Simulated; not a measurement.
## Cd(GaTe2)2: stress against strain

Cd(GaTe2)2 (I-4, 31.381 Å³/atom and stress up to 0.01 GPa in the relaxed cell, c along z) under a strain ε along c (axis z), the other axes held. PBEsol in a plane-wave DFT program (PAW, default set), 420 eV, 8×8×8 Γ-centred mesh, Fermi-Dirac smearing 0.05 eV; ions are relaxed, or left where forces stay under 0.02 eV/Å, within the symmetry of each cell. Stress is positive for a compressed cell.

Here s stands for strain and y for stress zz.

| strain (%) | stress zz (GPa) |
|---|---|
| -3.00 | ? |
| -1.50 | 0.73 |
| -0.75 | 0.37 |
| 0.00 | 0.01 |
| 0.75 | -0.34 |
| 1.50 | -0.69 |

Fit y of the 5 rows that show it with a straight line. Means: s 0, y 0.016. About the means, the sum of products is -2.6625 and the sum of squares of s is 5.6250; the slope is their ratio. Least squares gives y = 0.016 - 0.4733·s. Residuals (row less fit): 0.004, -0.001, -0.006, -0.001, 0.004; standard error 0.005 (degrees of freedom: 3). The slope gives the elastic constant C33 = 47.3 ± 0.2 GPa (± standard error of the fit, which holds the terms cut off).

Q: Predict the withheld y at s = -3.00 from the fit, and compare with the calculation.

A: y = 0.016 - 0.4733 × (-3.00) = 1.436 GPa. The calculation gives 1.48 GPa, 0.044 GPa above the prediction (2.0 % of the range of y in the table). The row lies outside the fitted rows, so this is an extrapolation. The scatter of the fitted rows lies at the last printed digit.

A polynomial of degree 2 through the 8 other runs of the series gives 1.48 there, so most of the miss is curvature that the fit leaves out. The start is a measured cell from the literature; how it stands against other phases or cation orders wasn't checked. Spin-orbit coupling is left out, which can shift these values for the heavy elements here. Rows are the converged runs of the series near zero and its far end; series whose fitted rows scatter by over a few per cent of the range, as at a crossing or softening among them, aren't shown in this form, nor equations of state whose B0' disagrees with the runs' pressures. Most that stay on the fit to the last digits aren't either.
